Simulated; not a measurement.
Starting geometry of a relaxation of a model of amorphous Si24O48W, as a relaxation without the moments of this run left it. It is a model cell: composition and starting density were chosen by hand, and all elements were melted together. Formal charges leave 6 electrons over.

```yaml
crystal:
  lattice:
    - [10.33591, 0.00000, 0.00000]
    - [0.00000, 10.33591, 0.00000]
    - [0.00000, 0.00000, 10.33591]
  atoms:
    - { symbol: Si, position: [0.82913, 0.31671, 0.64616] }
    - { symbol: Si, position: [0.35914, 0.21671, 0.87081] }
    - { symbol: Si, position: [0.80163, 0.31865, 0.12513] }
    - { symbol: Si, position: [0.67498, 0.96167, 0.76402] }
    - { symbol: Si, position: [0.05476, 0.21111, 0.26076] }
    - { symbol: Si, position: [0.94620, 0.05433, 0.64970] }
    - { symbol: Si, position: [0.87379, 0.72629, 0.77229] }
    - { symbol: Si, position: [0.39153, 0.69125, 0.37226] }
    - { symbol: Si, position: [0.97904, 0.95472, 0.37904] }
    - { symbol: Si, position: [0.93145, 0.52746, 0.95503] }
    - { symbol: Si, position: [0.66867, 0.87268, 0.03165] }
    - { symbol: Si, position: [0.87794, 0.85878, 0.13277] }
    - { symbol: Si, position: [0.69524, 0.37788, 0.40496] }
    - { symbol: Si, position: [0.17894, 0.31421, 0.50089] }
    - { symbol: Si, position: [0.24431, 0.05560, 0.64424] }
    - { symbol: Si, position: [0.85978, 0.57690, 0.52979] }
    - { symbol: Si, position: [0.24080, 0.70603, 0.76432] }
    - { symbol: Si, position: [0.11681, 0.71001, 0.47987] }
    - { symbol: Si, position: [0.15981, 0.42504, 0.78836] }
    - { symbol: Si, position: [0.64272, 0.24633, 0.87018] }
    - { symbol: Si, position: [0.44324, 0.83860, 0.62001] }
    - { symbol: Si, position: [0.42257, 0.40840, 0.34181] }
    - { symbol: Si, position: [0.33701, 0.19511, 0.16356] }
    - { symbol: Si, position: [0.39433, 0.91968, 0.17057] }
    - { symbol: O, position: [0.85569, 0.45482, 0.06947] }
    - { symbol: O, position: [0.75135, 0.75437, 0.10199] }
    - { symbol: O, position: [0.62811, 0.09484, 0.83016] }
    - { symbol: O, position: [0.05792, 0.29542, 0.39751] }
    - { symbol: O, position: [0.81220, 0.69541, 0.62294] }
    - { symbol: O, position: [0.36265, 0.15454, 0.01435] }
    - { symbol: O, position: [0.08608, 0.85658, 0.43625] }
    - { symbol: O, position: [0.23751, 0.66382, 0.39177] }
    - { symbol: O, position: [0.23660, 0.31148, 0.86129] }
    - { symbol: O, position: [0.99190, 0.61804, 0.45248] }
    - { symbol: O, position: [0.18673, 0.23848, 0.18023] }
    - { symbol: O, position: [0.16950, 0.79819, 0.87043] }
    - { symbol: O, position: [0.76058, 0.27790, 0.50877] }
    - { symbol: O, position: [0.82656, 0.98112, 0.72330] }
    - { symbol: O, position: [0.32776, 0.93924, 0.57691] }
    - { symbol: O, position: [0.02277, 0.43392, 0.86607] }
    - { symbol: O, position: [0.15514, 0.70831, 0.63200] }
    - { symbol: O, position: [0.78454, 0.97955, 0.06717] }
    - { symbol: O, position: [0.05779, 0.05704, 0.29012] }
    - { symbol: O, position: [0.38805, 0.76054, 0.74676] }
    - { symbol: O, position: [0.29098, 0.39200, 0.42447] }
    - { symbol: O, position: [0.71622, 0.33876, 0.25486] }
    - { symbol: O, position: [0.54160, 0.36675, 0.43520] }
    - { symbol: O, position: [0.33364, 0.10072, 0.76688] }
    - { symbol: O, position: [0.23209, 0.17066, 0.53787] }
    - { symbol: O, position: [0.70794, 0.25635, 0.01369] }
    - { symbol: O, position: [0.82897, 0.59640, 0.85789] }
    - { symbol: O, position: [0.24790, 0.89090, 0.10707] }
    - { symbol: O, position: [0.93767, 0.20831, 0.68177] }
    - { symbol: O, position: [0.49379, 0.29893, 0.85682] }
    - { symbol: O, position: [0.24397, 0.55638, 0.81107] }
    - { symbol: O, position: [0.38159, 0.06234, 0.23857] }
    - { symbol: O, position: [0.02847, 0.63206, 0.02882] }
    - { symbol: O, position: [0.44585, 0.56003, 0.30471] }
    - { symbol: O, position: [0.91268, 0.03060, 0.49829] }
    - { symbol: O, position: [0.51926, 0.90721, 0.07304] }
    - { symbol: O, position: [0.92960, 0.23754, 0.16981] }
    - { symbol: O, position: [0.57868, 0.91535, 0.64765] }
    - { symbol: O, position: [0.72759, 0.32633, 0.76549] }
    - { symbol: O, position: [0.87210, 0.88010, 0.29262] }
    - { symbol: O, position: [0.42175, 0.31897, 0.21160] }
    - { symbol: O, position: [0.75065, 0.52525, 0.42812] }
    - { symbol: O, position: [0.14772, 0.39458, 0.63310] }
    - { symbol: O, position: [0.41894, 0.81201, 0.27888] }
    - { symbol: O, position: [0.09556, 0.01245, 0.68615] }
    - { symbol: O, position: [0.66547, 0.84735, 0.87345] }
    - { symbol: O, position: [0.89609, 0.45623, 0.62486] }
    - { symbol: O, position: [0.46340, 0.72919, 0.50784] }
    - { symbol: W, position: [0.11091, 0.79116, 0.04223] }
```

All values below come from PBE, scalar-relativistic without spin-orbit coupling (plane waves to 420 eV, PAW). Sampling: the zone centre alone; Fermi-Dirac width 0.01 eV; collinear spin, started from moments on atoms (at the end a net moment of 0.0 μB, with unpaired spins of both signs, a broken-symmetry state; no other order was tried). The cell is held.

Bonds are counted up to Si-Si 2.60 Å, Si-O 1.90 Å, Si-W 2.74 Å, O-O 1.58 Å, O-W 2.51 Å, W-W 3.04 Å. Two cations that share two anions don't count as bonded, nor two that share one unless they lie closer than Si-Si 2.38 Å, Si-W 2.66 Å, W-W 2.95 Å.

Q: What does the relaxation do?

A: The energy falls by 0 meV/atom in 5 steps, and the largest force component goes from 0.37 to 0.029 eV/Å. The calculation finished and met its thresholds. Stress components of up to 3.3 GPa stay. Mean coordination at one set of cut-offs (metal atoms count anions alone where O, N, F or Cl are present): Si 3.92 to 3.92, O 2.00 to 2.00, W 3.00 to 3.00.

Q: Which 12 atoms move most, and how (Å, apart from the cell's own change and a common shift)?

A: 
| atom | dx | dy | dz |
|---|---|---|---|
| W73 | -0.02 | 0.05 | -0.02 |
| O26 | -0.03 | 0.00 | 0.00 |
| Si12 | -0.02 | 0.00 | -0.02 |
| Si10 | 0.02 | 0.01 | 0.02 |
| O42 | -0.02 | 0.00 | -0.01 |
| O29 | 0.02 | 0.00 | 0.01 |
| Si7 | 0.00 | 0.00 | 0.02 |
| Si11 | -0.02 | 0.00 | -0.01 |
| O36 | 0.00 | 0.01 | -0.02 |
| O51 | 0.01 | -0.01 | 0.01 |
| O64 | 0.01 | -0.01 | -0.01 |
| O60 | -0.01 | 0.00 | -0.01 |
